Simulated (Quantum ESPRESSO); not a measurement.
Input and output of a self-consistent single point for BeO (P6_3mc, 8 atoms in the cell) (Quantum ESPRESSO).

Computed with PBE, PseudoDojo standard norm-conserving (PBE) pseudopotentials (plane waves; Quantum ESPRESSO 7.5).

The change in words: lattice scaled by 0.98. Reference geometry:
```
CELL_PARAMETERS angstrom
      2.74366     0.00000     0.00000
     -1.37183     2.37608     0.00000
      0.00000     0.00000     8.98205
ATOMIC_POSITIONS crystal
  Be 0.00000 0.00000 0.00000
  Be 0.00000 0.00000 0.50000
  Be 0.66667 0.33333 0.75018
  Be 0.33333 0.66667 0.25018
  O  0.00000 0.00000 0.81216
  O  0.00000 0.00000 0.31216
  O  0.66667 0.33333 0.56329
  O  0.33333 0.66667 0.06329
```

Reference input (self-consistent single point, DFT, PBE, plane waves, PseudoDojo standard norm-conserving (PBE) pseudopotentials): ecutwfc = 90 Ry; occupations = smearing; smearing = gauss; degauss = 0.019992 Ry; potentials = {Be: Be.upf, O: O.upf}; K_POINTS = automatic 7 7 2 0 0 0; conv_thr = 1e-09 Ry; mixing_beta = 0.5. This run's input differs from it in these lines:

```diff
@@ -10,4 +10,4 @@
  ibrav = 4,
- celldm(1) = 5.184773840,
- celldm(3) = 3.27374360610,
+ celldm(1) = 5.081078257,
+ celldm(3) = 3.27374369696,
  nat = 8,
@@ -28,9 +28,9 @@
 Be    0.000000000    0.000000000    0.000000000
-Be    0.000000000    0.000000000    1.636871803
-Be    0.500000000    0.288675135    2.455896978
-Be    0.000000000    0.577350269    0.819025175
-O     0.000000000    0.000000000    2.658803607
-O     0.000000000    0.000000000    1.021931804
-O     0.500000000    0.288675135    1.844067036
-O     0.000000000    0.577350269    0.207195233
+Be    0.000000000    0.000000000    1.636871849
+Be    0.500000000    0.288675135    2.455897047
+Be    0.000000000    0.577350269    0.819025198
+O     0.000000000    0.000000000    2.658803681
+O     0.000000000    0.000000000    1.021931832
+O     0.500000000    0.288675135    1.844067087
+O     0.000000000    0.577350269    0.207195239
 K_POINTS automatic
```

Output (repeated stretches shortened):

```
     Self-consistent Calculation

     iteration #  1     ecut=    90.00 Ry     beta= 0.50

     total energy              =    -244.57951991 Ry
     estimated scf accuracy    <       1.15202286 Ry

     iteration #  2     ecut=    90.00 Ry     beta= 0.50

     total energy              =    -244.90528891 Ry
     estimated scf accuracy    <       0.10844391 Ry

     iteration #  3     ecut=    90.00 Ry     beta= 0.50

     total energy              =    -244.91227632 Ry
     estimated scf accuracy    <       0.01614131 Ry

   [... 6 blocks of this kind left out ...]

     iteration # 10     ecut=    90.00 Ry     beta= 0.50

     total energy              =    -244.91550243 Ry
     estimated scf accuracy    <          2.9E-09 Ry

     iteration # 11     ecut=    90.00 Ry     beta= 0.50
     End of self-consistent calculation

     the Fermi energy is    10.7636 ev

!    total energy              =    -244.91550243 Ry
     estimated scf accuracy    <          5.5E-10 Ry
     smearing contrib. (-TS)   =      -0.00000000 Ry
     internal energy E=F+TS    =    -244.91550243 Ry

     convergence has been achieved in  11 iterations

     Forces acting on atoms (cartesian axes, Ry/au):

     atom    1 type  1   force =     0.00000000    0.00000000    0.00581818
     atom    2 type  1   force =     0.00000000    0.00000000    0.00581818
     atom    3 type  1   force =     0.00000000   -0.00000000   -0.00185562
     atom    4 type  1   force =     0.00000000    0.00000000   -0.00185562
     atom    5 type  2   force =     0.00000000    0.00000000    0.00480591
   [... lines left out ...]

     Total force =     0.016570     Total SCF correction =     0.000002

          total   stress  (Ry/bohr**3)                   (kbar)     P=       33.30
   0.00026535   0.00000000   0.00000000           39.03        0.00        0.00
   0.00000000   0.00026535   0.00000000            0.00       39.03        0.00
   0.00000000   0.00000000   0.00014846            0.00        0.00       21.84

   JOB DONE.
```

The run converged in 11 iterations. Against the reference run the free energy falls by 8.0 meV/atom, the pressure goes from -8.75 to 3.33 GPa, the largest force goes from 0.210 to 0.225 eV/Å and the gap on the mesh goes from 7.019 to 7.640 eV.

The starting cell was generated: these elements placed on a structure prototype, without a prior relaxation; it need not be a known phase or ordering of this composition. Its lattice was rescaled by a random factor within 2.5 % of one. For this run, on top of that: lattice scaled by 0.98. With a pressure of about 3 GPa the cell is away from its equilibrium volume at this level.
